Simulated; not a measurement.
Li on the 1x1 (0001) surface of hcp Ti, one in a 1x1 cell, energies for each (7.5 Å²). Energies are against an atom of bcc Li, without zero-point or thermal terms; each row is named by its start.

Calculation: PBE (plane waves to 420 eV, PAW).

Set-up: 5 atoms, 6.8 Å thick at the start under the adsorbate (thin: gaps and levels are the slab's own); mesh 12x12x1; 0.1 eV smearing; dipole correction on; 2 atoms held, the rest relaxed; each run with such symmetry as its start has; no spin, no spin-orbit, no U, no dispersion correction.

A negative adsorption energy means that the adsorbate is more stable on the surface than in its reference. Starts that drift may end in the same place. Heights count from the host atoms within 0.3 Å of the top one.

```csv
starting site,E_ads (eV),height (Å),nearest host atom (Å),bonded to,Δ work function (eV),lateral drift (Å)
top Ti,…,2.63,Ti 2.63,Ti,-0.93,0.0
hollow Ti-Ti-Ti,…,…,Ti 2.97,3 Ti,-1.10,0.0
hollow Ti-Ti-Ti over Ti at depth 2.2 Å,-0.42,2.40,Ti 2.94,3 Ti,-1.18,0.0
bridge Ti-Ti (span 2.9 Å),-0.42,2.40,Ti 2.94,3 Ti,-1.17,0.8
```

Question: Complete the blanks.

Answer: 
- top Ti, E_ads (eV): -0.29
- hollow Ti-Ti-Ti, E_ads (eV): -0.36
- hollow Ti-Ti-Ti, height (Å): 2.44
